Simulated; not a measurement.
Abridged output:

```
Relaxation: its limit of steps is 50 (relax.max_steps)
Pseudopotential: Li, paw, valence charge 3
Pseudopotential: F, paw, valence charge 7
Crystal: 2 atoms, lattice volume = 16.409 Å³
Basis set: ecut = 420 eV, 331 PW (Γ), exchange–correlation on 40×40×40 points (8 copies of the dense FFT grid, shifted against one another)
Bands: 9, of which v1, the nominal top of the filled ones, is band 5 counted from 1 (4 counted from 0)
Symmetry: 12 space group operations
k-points: 288 of 2744
Functional: x = pbe(κ = 0.804, μ = 0.2195149727645171), c = pbe(β = 0.06672455060314922)
SCF iter   1: F=—  HF=-1016.165692 eV  |F-HF|=—  |Δ(HF+E_count)|=         —  Δρ=7.17e-4  dr2=3.40e-5  ethr=1.77e-3  ⟨swp⟩=5.3  Hψ=15972  notcnv=0
SCF iter   2: F=—  HF=-1016.165692 eV  |F-HF|=—  |Δ(HF+E_count)|=   4.39e-8  Δρ=1.03e-3  dr2=1.07e-4  ethr=3.40e-7  ⟨swp⟩=2.0  Hψ=5987  notcnv=0
SCF 1 converged in 8 iterations: F = -1016.165698 eV  dr2 = 5.62e-10
relax step   1: F+E_penalty+E_count = -1016.16569833 eV  Δ(F+E_penalty+E_count) = +0.000e0 eV  max|allowed force component| = 6.245e-30 eV/Å  Δτ_max = 0.0000 Å  P = +1.806 GPa  Ω = 16.409 Å³  fix = [a, b, gamma]  reactions: a +2.891, b +2.891 GPa  (8 SCF iters, dr2 threshold 1.00e-7 eV, accepted)
[... steps on the carried basis left out ...]
relax step   5: F+E_penalty+E_count = -1016.16574418 eV  Δ(F+E_penalty+E_count) = -1.332e-5 eV  max|allowed force component| = 1.683e-29 eV/Å  Δτ_max = 0.0000 Å  P = +1.973 GPa  Ω = 16.372 Å³  energy of the carried Pulay correction = +1.300e-5 eV  fix = [a, b, gamma]  reactions: a +2.960, b +2.960 GPa  (3 SCF iters, dr2 threshold 2.71e-9 eV, accepted)
Crystal: 2 atoms, lattice volume = 16.372 Å³
SCF iter   1: F=—  HF=-1016.165662 eV  |F-HF|=—  |Δ(HF+E_count)|=         —  Δρ=1.11e-5  dr2=1.19e-8  ethr=8.06e-7  ⟨swp⟩=2.3  Hψ=21917  notcnv=0
SCF iter   2: F=—  HF=-1016.165732 eV  |F-HF|=—  |Δ(HF+E_count)|=   7.01e-5  Δρ=1.65e-5  dr2=2.69e-8  ethr=1.19e-10  ⟨swp⟩=2.1  Hψ=4060  notcnv=0
SCF 6 converged in 7 iterations: F = -1016.165732 eV  dr2 = 6.11e-13
SCF converged after 7 iterations
Free energy (F): -1016.165732 eV
Internal energy: -1016.165732 eV  (E = F + TS)
E sigma→0 (E₀):  -1016.165732 eV
Fermi energy:    5.636831 eV
--- Forces (eV/Å), atoms counted from 1 ---
  atom   1  Li     0.00000000     0.00000000     0.00000000
  atom   2  F     -0.00000000     0.00000000     0.00000000
--- Stress (GPa, compression-positive) ---
        2.960336      -0.000000      -0.000000
       -0.000000       2.960336       0.000000
       -0.000000       0.000000      -0.002953
  P = ⅓ Tr σ = 1.9726 GPa (19.726 kbar)
--- Relaxed structure (4 steps of the walk, 4 accepted, 2 SCFs on fresh bases) ---
  cell:  # Å, volume = 16.3719 Å³
    - [2.828481153094167, -2.8867634321766183e-11, -3.981080216426766e-11]
    - [1.4142405765720836, 2.449536532690617, -2.666720966150879e-12]
    - [1.4142405765720092, -0.8165121775994135, 2.3629897605443224]
  atoms:
    - { symbol: Li, position: [-1.1348434254501238e-35, -2.0273005832570046e-46, -1.9076730851202484e-46] }
    - { symbol: F, position: [-1.1102230246251565e-16, 0.5, 0.5] }
```

Q: What was computed, and what are the main results?

A: LiF, 2 atoms in the cell, with PBE, PAW, 420 eV (no SOC). The last SCF converged to F = -1016.165732 eV, or -508.0829 eV per atom, at a pressure of 1.97 GPa. The total energy compares only with runs of the same code, potentials and settings.

The cells carry an imposed strain or load. Stability against distortions was not tested. The cell was made from LiF in the rock salt structure (space group Fm-3m, No. 225) by this change: biaxial strain −1.67 %, plane normal [111], relaxed out of plane.

Keys are those of the program.
